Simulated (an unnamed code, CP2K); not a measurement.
A CP2K input for a self-consistent single point of LaAgO2 (P1, 4 atoms in the cell) (DFT PBEsol, GPW, DZVP-MOLOPT-SR-GTH basis, GTH-PBE potentials (GTH_POTENTIALS)):

```
&GLOBAL
  PROJECT bulk
  RUN_TYPE ENERGY_FORCE
  PRINT_LEVEL MEDIUM
&END GLOBAL
&FORCE_EVAL
  METHOD Quickstep
  STRESS_TENSOR ANALYTICAL
  &DFT
    BASIS_SET_FILE_NAME BASIS_MOLOPT
    BASIS_SET_FILE_NAME BASIS_MOLOPT_UCL
    POTENTIAL_FILE_NAME GTH_POTENTIALS
    &QS
      METHOD GPW
      EPS_DEFAULT 1E-10
    &END QS
    &MGRID
      CUTOFF 500
      REL_CUTOFF 40
      NGRIDS 5
    &END MGRID
    &SCF
      SCF_GUESS ATOMIC
      EPS_SCF 1E-6
      MAX_SCF 100
      ADDED_MOS 7
      &DIAGONALIZATION
        ALGORITHM STANDARD
      &END DIAGONALIZATION
      &MIXING
        METHOD BROYDEN_MIXING
        ALPHA 0.2
        NBUFFER 8
        BETA 1
      &END MIXING
    &END SCF
    &KPOINTS
      SCHEME MONKHORST-PACK 8 8 8
      GAMMA_CENTERED T
    &END KPOINTS
    &XC
      &XC_FUNCTIONAL
        &PBE
          PARAMETRIZATION PBESOL
        &END PBE
      &END XC_FUNCTIONAL
    &END XC
    &PRINT
      &MO
        EIGENVALUES T
        OCCUPATION_NUMBERS T
        NDIGITS 8
        FILENAME mo
        &EACH
          QS_SCF 0
        &END EACH
        ADD_LAST NUMERIC
      &END MO
      &MULLIKEN ON
      &END MULLIKEN
    &END PRINT
  &END DFT
  &SUBSYS
    &CELL
      ABC 6.52520000 6.52519927 6.52520002
      ALPHA_BETA_GAMMA 33.99653301 33.99652938 33.99653533
      PERIODIC XYZ
    &END CELL
    &COORD
      SCALED
      La       0.49422400     0.51137100     0.49757100
      Ag       0.00876600     0.00220000    -0.00789400
      O        0.10431200     0.10384400     0.12652700
      O        0.89269800     0.88258500     0.88379600
    &END COORD
    &KIND La
      BASIS_SET DZVP-MOLOPT-SR-GTH-q11
      POTENTIAL GTH-PBE-q11
    &END KIND
    &KIND Ag
      BASIS_SET DZVP-MOLOPT-SR-GTH-q11
      POTENTIAL GTH-PBE-q11
    &END KIND
    &KIND O
      BASIS_SET DZVP-MOLOPT-SR-GTH-q6
      POTENTIAL GTH-PBE-q6
    &END KIND
  &END SUBSYS
  &PRINT
    &FORCES ON
    &END FORCES
    &STRESS_TENSOR ON
    &END STRESS_TENSOR
  &END PRINT
&END FORCE_EVAL
```

Task: Translate this input to the unnamed code.

Result: This is the input that was run; spellings and numerical settings could be chosen otherwise.

Unnamed-code input:
```yaml
# LaAgO2
crystal:
  lattice:
    - [1.90759500, 1.10135000, 6.14217700]
    - [-1.90759500, 1.10135000, 6.14217700]
    - [0.00000000, -2.20270100, 6.14217700]
  atoms:
    - { symbol: La, position: [0.49422400, 0.51137100, 0.49757100] }
    - { symbol: Ag, position: [0.00876600, 0.00220000, -0.00789400] }
    - { symbol: O, position: [0.10431200, 0.10384400, 0.12652700] }
    - { symbol: O, position: [0.89269800, 0.88258500, 0.88379600] }
kpoints:
  mp_grid:
    grid: [8, 8, 8]
hamiltonian:
  xc: pbesol
  pseudopotentials:
    paw: { folder: ./paw }
    kind: paw
scf:
  occupations:
    method: fixed
output:
  forces: true
  eigenvalues: true
  stress: true
```

Basis settings and potentials, where a program has them, do not carry over. This input uses DFT, PBEsol, plane waves, PAW files made with PBE.

The starting cell comes from a database of computed structures (which also holds hypothetical and non-ambient phases and stackings), without a prior relaxation at this level. For this run, on top of that: atoms moved at random.
